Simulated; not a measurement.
Mg2Ge (Fm-3m) under hydrostatic pressure: band gap by r2SCAN with spin-orbit coupling, rigid bands (plane waves, PAW). The unloaded cell, whose axes the loads refer to:

```
Mg2Ge
1.0
    0.00000     3.18342     3.18342
    3.18342     0.00000     3.18342
    3.18342     3.18342     0.00000
Mg Ge
2 1
Direct
  0.75000   0.75000   0.75000
  0.25000   0.25000   0.25000
  0.00000   0.00000   0.00000
```

```tsv
hydrostatic pressure (GPa)	volume per atom (Å³)	band gap (eV)
-2	22.36	?
0	21.51	0.38
2	20.80	0.35
5	19.92	0.31
```

**Question.** Fit a straight line to band gap against the load over the rows given, and predict the row at -2 GPa.

**Answer.** The means are x̄ = 2.333 GPa and ȳ = 0.3467; Σ(x − x̄)(y − ȳ) = -0.1767 and Σ(x − x̄)² = 12.67, so the slope is -13.9 meV per GPa, and the rows given lie within 1.3 meV of the line. At -2 GPa the line gives 0.41 eV; the calculation also gives 0.41 eV, the same within the resolution of the gaps.

**Question.** With all rows, what volume deformation potential dE_g/d ln V follows?

**Answer.** A line through E_g against ln V has the slope 0.87 eV, so the gap narrows under compression.

 Stresses and pressures are the targets of the relaxation. Gaps are resolved to about 0.01 eV. The structure type is held at every load. Geometry: cell and atoms relaxed with r2SCAN.
